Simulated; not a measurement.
Start of a relaxation of (Zn,Cd)O alloy cell CdZnO2 (wurtzite start), prepared with a machine-learned potential:

```
CELL_PARAMETERS angstrom
      6.96423    -0.00053    -0.00001
     -0.00046     6.02698    -0.00007
     -0.00001    -0.00006     5.56958
ATOMIC_POSITIONS crystal
  Zn 0.99391 0.33667 0.99717
  Cd 0.50580 0.33469 0.99773
  Cd 0.24320 0.82518 0.99869
  Cd 0.75739 0.83738 0.00087
  Cd 0.24440 0.16872 0.49410
  Zn 0.75586 0.17087 0.49833
  Zn 0.50688 0.66883 0.49849
  Zn 0.99275 0.65783 0.49645
  O  0.97956 0.34516 0.36058
  O  0.51953 0.34450 0.40115
  O  0.24753 0.80352 0.40231
  O  0.75278 0.84010 0.40486
  O  0.23046 0.17845 0.89661
  O  0.77065 0.17728 0.85583
  O  0.50290 0.67370 0.85160
  O  0.99638 0.63709 0.85324
```

Computed with PBE (plane waves to 420 eV, PAW). Spin–orbit coupling is left out. Its k-point mesh 3×4×4, Fermi–Dirac width 0.01 eV.

Held fixed: nothing of the cell; free forces relaxed under 0.03 eV/Å.

Question: What does it relax into, and how much energy is released?

Answer: The energy falls by 0.017 eV, and the end has space group P1.

```
CELL_PARAMETERS angstrom
      6.93706     0.00083    -0.00014
      0.00071     5.98971     0.00035
     -0.00011     0.00032     5.56419
ATOMIC_POSITIONS crystal
  Zn 0.99448 0.33581 0.99680
  Cd 0.50743 0.33460 0.99754
  Cd 0.24204 0.82336 0.99974
  Cd 0.75870 0.83690 0.00219
  Cd 0.24300 0.16975 0.49454
  Zn 0.75533 0.17189 0.49777
  Zn 0.50660 0.66897 0.49947
  Zn 0.99261 0.65810 0.49643
  O  0.97933 0.34534 0.35877
  O  0.51804 0.34413 0.39958
  O  0.24763 0.80404 0.40133
  O  0.75213 0.84067 0.40415
  O  0.23220 0.17753 0.89711
  O  0.77057 0.17670 0.85557
  O  0.50335 0.67492 0.85380
  O  0.99655 0.63730 0.85321
```
